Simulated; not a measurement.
```
CELL_PARAMETERS angstrom
     18.00000     0.00000     0.00000
      0.00000    17.00000     0.00000
      0.00000     0.00000     3.52308
ATOMIC_POSITIONS crystal
  Na 0.31331 0.50000 0.29122
  Na 0.40667 0.32873 0.70907
  Na 0.40667 0.67127 0.70907
  Na 0.50000 0.50000 0.00000
  Na 0.59333 0.32873 0.29093
  Na 0.59333 0.67127 0.29093
  Na 0.68669 0.50000 0.70878
```

Level of theory: PBE (plane waves to 420 eV, PAW). Mesh 1×1×18. No spin polarisation. Isolated but for its images some 11 Å away. A model structure. It keeps the symmetry and period of its start, so it need not be a minimum against all distortions. Buckling under compression is shut out by symmetry and the short period.

Problem. Say what this body is, and give its properties.

Solution. Bare Na wire along [111], 7 atoms a period. An idealised model, cut from the bulk lattice.
| Quantity | Value |
|---|---|
| largest distance between nuclei across the axis | 6.72 Å |
| energy over the bulk Na | +229 meV/atom |
| PBE gap | none (under 0.01 eV) |
| work function (PBE) | 2.82 eV |
| axial stiffness dF/dε | 14 nN |
